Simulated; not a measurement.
Consider the surface energy of the MgB2(0001) slab, the mean of its two faces, with the listed reservoirs for the atoms in excess. Reaction: Mg (hcp) + 4 MgB2 (P6/mmm) → cell A.

Cell A: a slab of MgB2 (P6/mmm) cut along (0001), 13 atoms, hexagonal cell of 3.08 Å (8.2 Å²), symmetry P6/mmm, 13.9 Å thick under 16 Å of vacuum, in-plane vectors held at the crystal's; planes from bottom to top: Mg | B2 | Mg | B2 | Mg | B2 | Mg | B2 | Mg; all atoms within 0.5 Å of the crystal's sites, so no reconstruction; spin state with PBE: run without spin, k-point mesh 11×11×1.
```xyz
13
Lattice="3.0775 0.0000 0.0000 -1.5387 2.6652 0.0000 0.0000 0.0000 30.0653" Properties=species:S:1:pos:R:3 pbc="T T T"
Mg     0.0000     0.0000     8.0665
B      1.5387     0.8884     9.7466
B      0.0000     1.7768     9.7466
Mg     0.0000     0.0000    11.5214
B      1.5387     0.8884    13.2621
B      0.0000     1.7768    13.2621
Mg     0.0000     0.0000    15.0327
B      1.5387     0.8884    16.8032
B      0.0000     1.7768    16.8032
Mg     0.0000     0.0000    18.5439
B      1.5387     0.8884    20.3187
B      0.0000     1.7768    20.3187
Mg     0.0000     0.0000    21.9988
```

Reference: Mg (hcp, P6₃/mmc), 2 atoms in the cell, k-point mesh 24×24×12 on the run's own vectors. Conventional cell: a = b = 3.195 Å, c = 5.197 Å, α = β = 90.00°, γ = 120.00°.

Reference: MgB2 (P6/mmm), 3 atoms in the cell, a perfect crystal on lattice vectors that match the other cells', k-point mesh 11×11×8 on the run's own vectors.

Computed with an electronic-structure code (plane waves, PAW), the program's default PAW set, cutoff 420 eV. The structures are at rest with PBE, within the held lattices. Neutral cells; Fermi-Dirac smearing of at most 0.10 eV in the solids, energies taken to zero width. A dispersion term (D3(BJ), or D4 for r2SCAN) was computed beside these levels and is taken off wherever the name lacks it. Nuclei at rest; no vibrational terms. The structures are the rest points that the relaxations reached, not proven lowest. Values are for these cell sizes.

Task: Estimate the value that PBE returns for this input.

Result: 0.89 J/m², for Mg (hcp) + 4 MgB2 (P6/mmm) → cell A.

The program is a first-principles code.
